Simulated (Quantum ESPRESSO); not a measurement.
Worked example: self-consistent single point of Cr3RhN (Pm-3m, 5 atoms in the cell) in Quantum ESPRESSO

Level of theory: PBEsol, PseudoDojo standard norm-conserving (PBESOL) pseudopotentials (plane waves; Quantum ESPRESSO 7.5).

Input:

```fortran
&control
 calculation = 'scf',
 prefix = 'pwscf',
 outdir = './tmp/',
 pseudo_dir = './',
 verbosity = 'high',
 tprnfor = .true.,
 tstress = .true.,
/
&system
 ibrav = 1,
 celldm(1) = 7.2176199604,
 nat = 5,
 ntyp = 3,
 ecutwfc = 95,
 occupations = 'smearing',
 smearing = 'gauss',
 degauss = 0.0073499,
 nspin = 2,
 starting_magnetization(1) = 0.214,
/
&electrons
 conv_thr = 1.0e-11,
 mixing_beta = 0.2,
/
ATOMIC_SPECIES
Cr    51.9961  Cr.upf
Rh   102.9055  Rh.upf
N     14.0070  N.upf
ATOMIC_POSITIONS crystal
Cr    0.5000000000    0.0000000000    0.5000000000
Cr    0.0000000000    0.5000000000    0.5000000000
Cr    0.5000000000    0.5000000000    0.0000000000
Rh    0.0000000000    0.0000000000    0.0000000000
N     0.5000000000    0.5000000000    0.5000000000
K_POINTS automatic
6 6 6  0 0 0
```

Output (repeated stretches shortened):

```
     G-vector sticks info
     --------------------
     sticks:   dense  smooth     PW     G-vecs:    dense   smooth      PW
     Sum        1581    1581    457                47089    47089    7249

     bravais-lattice index     =            1
     lattice parameter (alat)  =       7.2176  a.u.
     unit-cell volume          =     375.9950 (a.u.)^3
     number of atoms/cell      =            5
     number of atomic types    =            3
     number of electrons       =        64.00
     number of Kohn-Sham states=           38
     kinetic-energy cutoff     =      95.0000  Ry
     charge density cutoff     =     380.0000  Ry
     scf convergence threshold =      1.0E-11
     mixing beta               =       0.2000
     number of iterations used =            8  plain     mixing
     Exchange-correlation= PBESOL
                           (   1   4  10   8   0   0   0)

     crystal axes: (cart. coord. in units of alat)
               a(1) = (   1.000000   0.000000   0.000000 )
               a(2) = (   0.000000   1.000000   0.000000 )
               a(3) = (   0.000000   0.000000   1.000000 )

     reciprocal axes: (cart. coord. in units 2 pi/alat)
               b(1) = (  1.000000  0.000000  0.000000 )
               b(2) = (  0.000000  1.000000  0.000000 )
               b(3) = (  0.000000  0.000000  1.000000 )

     ./Cr.upf
     Pseudo is Norm-conserving + core correction, Zval = 14.0
     Using radial grid of 1638 points,  6 beta functions with:

     ./Rh.upf
     Pseudo is Norm-conserving + core correction, Zval = 17.0
     Using radial grid of 1568 points,  6 beta functions with:

     ./N.upf
     Pseudo is Norm-conserving + core correction, Zval =  5.0
     Using radial grid of 1058 points,  4 beta functions with:

     atomic species   valence    mass     pseudopotential
     Cr               14.00    51.99610     Cr( 1.00)
     Rh               17.00   102.90550     Rh( 1.00)
   [... lines left out ...]
         3        Cr     tau(   3) = (   0.5000000   0.5000000   0.0000000  )
         4        Rh     tau(   4) = (   0.0000000   0.0000000   0.0000000  )
         5        N      tau(   5) = (   0.5000000   0.5000000   0.5000000  )

   Crystallographic axes

     site n.     atom                  positions (cryst. coord.)
         1        Cr     tau(   1) = (  0.5000000  0.0000000  0.5000000  )
         2        Cr     tau(   2) = (  0.0000000  0.5000000  0.5000000  )
         3        Cr     tau(   3) = (  0.5000000  0.5000000  0.0000000  )
         4        Rh     tau(   4) = (  0.0000000  0.0000000  0.0000000  )
         5        N      tau(   5) = (  0.5000000  0.5000000  0.5000000  )

     number of k points=    20  Gaussian smearing, width (Ry)=  0.0073
                       cart. coord. in units 2pi/alat
        k(    1) = (   0.0000000   0.0000000   0.0000000), wk =   0.0046296
        k(    2) = (   0.0000000   0.0000000   0.1666667), wk =   0.0277778
        k(    3) = (   0.0000000   0.0000000   0.3333333), wk =   0.0277778
   [... 17 lines left out ...]

     Dense  grid:    47089 G-vectors     FFT dimensions: (  45,  45,  45)

     Initial potential from superposition of free atoms

     starting charge      63.9955, renormalised to      64.0000
     Self-consistent Calculation

     iteration #  1     ecut=    95.00 Ry     beta= 0.20
     Davidson diagonalization with overlap

---- Real-time Memory Report at c_bands before calling an iterative solver
           212 MiB given to the printing process from OS
           181 MiB allocation reported by mallinfo(arena+hblkhd)
------------------
     ethr =  1.00E-02,  avg # of iterations =  2.6

     total energy              =    -788.40081292 Ry
     estimated scf accuracy    <       2.53412517 Ry

     total magnetization       =     4.88 Bohr mag/cell
     absolute magnetization    =     4.97 Bohr mag/cell

     iteration #  2     ecut=    95.00 Ry     beta= 0.20
     Davidson diagonalization with overlap

---- Real-time Memory Report at c_bands before calling an iterative solver
           238 MiB given to the printing process from OS
           209 MiB allocation reported by mallinfo(arena+hblkhd)
------------------
     ethr =  3.96E-03,  avg # of iterations =  2.0

     total energy              =    -788.42317724 Ry
   [... lines left out ...]
           234 MiB allocation reported by mallinfo(arena+hblkhd)
------------------
     ethr =  1.00E-13,  avg # of iterations =  6.3

     total energy              =    -788.63258844 Ry
     estimated scf accuracy    <          2.3E-11 Ry

     total magnetization       =     1.22 Bohr mag/cell
     absolute magnetization    =     1.25 Bohr mag/cell

     iteration # 33     ecut=    95.00 Ry     beta= 0.20
     Davidson diagonalization with overlap

---- Real-time Memory Report at c_bands before calling an iterative solver
           262 MiB given to the printing process from OS
           234 MiB allocation reported by mallinfo(arena+hblkhd)
------------------
     ethr =  1.00E-13,  avg # of iterations =  2.5

     Magnetic moment per site  (integrated on atomic sphere of radius R)
     atom   1 (R=0.206)  charge= 10.7095  magn=  0.3080
     atom   2 (R=0.206)  charge= 10.7095  magn=  0.3080
     atom   3 (R=0.206)  charge= 10.7095  magn=  0.3080
     atom   4 (R=0.292)  charge= 15.2400  magn=  0.0747
     atom   5 (R=0.206)  charge=  4.2838  magn= -0.0080
     End of self-consistent calculation

 ------ SPIN UP ------------

          k = 0.0000 0.0000 0.0000 (  5887 PWs)   bands (ev):

   -59.5286 -52.9494 -52.8478 -52.8478 -27.4435 -27.4435 -27.4435 -24.6659
   -24.6659 -24.6659 -24.2601 -24.2601 -24.2601 -24.2115 -24.2115 -24.2115
     1.4177  12.4093  14.1076  14.1076  14.2850  14.2850  14.2850  14.7224
    14.7224  14.7224  17.3509  17.3509  17.3509  18.9085  18.9085  19.8124
    19.8124  20.4344  20.5346  20.5346  20.5346  20.5655

     occupation numbers
     1.0000   1.0000   1.0000   1.0000   1.0000   1.0000   1.0000   1.0000
     1.0000   1.0000   1.0000   1.0000   1.0000   1.0000   1.0000   1.0000
     1.0000   1.0000   1.0000   1.0000   1.0000   1.0000   1.0000   1.0000
     1.0000   1.0000   1.0000   1.0000   1.0000   0.9685   0.9685   0.0000
     0.0000   0.0000   0.0000   0.0000   0.0000   0.0000

          k = 0.0000 0.0000 0.1667 (  5855 PWs)   bands (ev):

   -59.5284 -52.9435 -52.8538 -52.8477 -27.4423 -27.4420 -27.4420 -24.6565
   -24.6565 -24.6502 -24.2643 -24.2643 -24.2615 -24.2362 -24.2189 -24.2189
     1.5749  12.5168  13.6205  13.8459  13.8459  14.2876  14.3688  14.8583
    15.2573  15.2573  17.1529  17.4832  17.4832  18.8979  18.9766  19.6928
    19.6929  19.9557  19.9557  20.2612  20.4668  20.4668

     occupation numbers
     1.0000   1.0000   1.0000   1.0000   1.0000   1.0000   1.0000   1.0000
     1.0000   1.0000   1.0000   1.0000   1.0000   1.0000   1.0000   1.0000
     1.0000   1.0000   1.0000   1.0000   1.0000   1.0000   1.0000   1.0000
     1.0000   1.0000   1.0000   1.0000   1.0000   0.9778   0.8150   0.0000
     0.0000   0.0000   0.0000   0.0000   0.0000   0.0000

   [... 18 blocks of this kind left out ...]

 ------ SPIN DOWN ----------

          k = 0.0000 0.0000 0.0000 (  5887 PWs)   bands (ev):

   -59.4642 -52.5496 -52.4466 -52.4466 -27.3774 -27.3774 -27.3774 -24.3175
   -24.3175 -24.3175 -23.8215 -23.8215 -23.8215 -23.7915 -23.7915 -23.7915
     1.4443  12.5132  14.2651  14.2651  14.3093  14.3093  14.3093  14.8860
    14.8860  14.8860  17.5905  17.5905  17.5905  19.2765  19.2765  20.1167
   [... lines left out ...]
     0.0000   0.0000   0.0000   0.0000   0.0000   0.0000

   [... 18 blocks of this kind left out ...]

     the Fermi energy is    19.0400 ev

!    total energy              =    -788.63258844 Ry
     estimated scf accuracy    <          4.2E-12 Ry
     smearing contrib. (-TS)   =      -0.00271322 Ry
     internal energy E=F+TS    =    -788.62987522 Ry

     The total energy is F=E-TS. E is the sum of the following terms:
     one-electron contribution =    -232.18258388 Ry
     hartree contribution      =     154.79044964 Ry
     xc contribution           =    -122.02009016 Ry
     ewald contribution        =    -589.21765082 Ry

     total magnetization       =     1.22 Bohr mag/cell
     absolute magnetization    =     1.25 Bohr mag/cell

     convergence has been achieved in  33 iterations

     Forces acting on atoms (cartesian axes, Ry/au):

     atom    1 type  1   force =     0.00000000    0.00000000    0.00000000
   [... zero for the other atoms too ...]

     Total force =     0.000000     Total SCF correction =     0.000000

          total   stress  (Ry/bohr**3)                   (kbar)     P=     -107.80
  -0.00073278   0.00000000   0.00000000         -107.80        0.00        0.00
   0.00000000  -0.00073278   0.00000000            0.00     -107.80        0.00
   0.00000000   0.00000000  -0.00073278            0.00        0.00     -107.80

   JOB DONE.
```

The run converged in 33 iterations.

The starting cell comes from a database of computed structures (which also holds hypothetical and non-ambient phases and stackings), without a prior relaxation at this level. The moments shrank to a small part of their start, a low-spin state that need not be the lowest. With a pressure of about -11 GPa the cell is away from its equilibrium volume at this level.

Cost on one core of a shared machine: roughly 8 min.
